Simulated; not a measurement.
For tetragonal perovskite PbTiO3, PBE-D3(BJ) (plane waves, PAW) gives:

```
Item                       Result
-------------------  ------------
lattice parameter a       3.866 Å
c axis length             4.372 Å
cohesive energy      6.08 eV/atom
band gap                  1.83 eV
```

Q: What does r²SCAN-D4 (PAW) give for the same quantities?

A: 
- lattice constant a: 3.854 Å (shrinks by 0.3 %)
- lattice parameter c: 4.355 Å (shrinks by 0.4 %)
- cohesive energy: 5.84 eV/atom (falls by 0.24 eV/atom)
- band gap: 2.11 eV (increases by 0.28 eV)

For comparison: lattice constant a 3.88 Å (measured, 0 K, extrapolated to 0 K; as tabulated in Zhang et al. (2017), arXiv:1702.04817); lattice parameter c 4.155 Å (measured, 0 K, extrapolated to 0 K; as tabulated in Zhang et al. (2017), arXiv:1702.04817).

Changes are worked out from the printed values.

Cohesive energies are relative to spin-polarised free atoms. The Ti atom is in a quintet state (4 μB) at both levels, whereas the real atom's ground state is a triplet (2 μB).

Unless a cell is named, each level is at its own relaxed cell (PBE-D3(BJ) 13.07, r²SCAN-D4 12.94 Å³/atom).

Levels without +SOC leave out spin–orbit coupling, which shifts energies and cells of such heavy elements.

Levels without +SOC have no spin–orbit coupling; where heavier elements are present it shifts gaps, mostly down, and can invert bands. Density-functional gaps are differences of (generalised) Kohn–Sham levels.

The program's density-functional and Hartree–Fock values are scalar-relativistic unless marked +SOC, with PAW data made under PBE.
